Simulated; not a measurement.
Gap of a bare wurtzite AlN nanowire along [0001], 48 atoms a period at several levels, all on one geometry.

Levels: PBE (plane waves to 420 eV, PAW); r2SCAN (plane waves to 500 eV, PAW); HSE06. Unmarked values and the geometry are of the first. Mesh 1×1×6. No spin polarisation, so a magnetic state wasn't tested. It repeats along c; a and b span vacuum. An idealised model, cut from the bulk lattice. Symmetry and one short period hold its shape; lower forms weren't sought. HSE06 ran on a 1×1×4 mesh and at PBE's edge points.

```csv
level,gap (eV)
PBE,2.75
r2SCAN,3.28
HSE06,…
```

**Question.** Fill in the missing entries.

**Answer.** 
- HSE06, gap (eV): 3.95
